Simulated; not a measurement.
Base system: BN in the zinc blende structure (space group F-43m, No. 216; a = 3.6057 Å).

Levels (PAW): PBEsol (420 eV, scalar-relativistic without spin-orbit coupling); r2SCAN (500 eV, no spin-orbit coupling).

Its gap is 4.30 eV with PBEsol and 5.01 eV with r2SCAN.

The change: a fraction x = 0.333 of the B sites is given to Ga, ordered in a cell of 6 atoms (starting symmetry P3m1) and fully relaxed.

With PBEsol the gap becomes 2.52 eV.

**Question.** If the r2SCAN correction stayed the same, what would the r2SCAN gap be, and what does the r2SCAN run give?

**Answer.** A rigid correction of +0.71 eV gives 3.23 eV. The r2SCAN run gives 3.10 eV, so the correction itself changes by -0.13 eV.

Single points use the geometry relaxed with PBEsol. These are small ordered cells, not random alloys; other orderings at the same x differ. Stability against distortions was not tested. This is not the structure that GaN has at room temperature and ambient pressure.
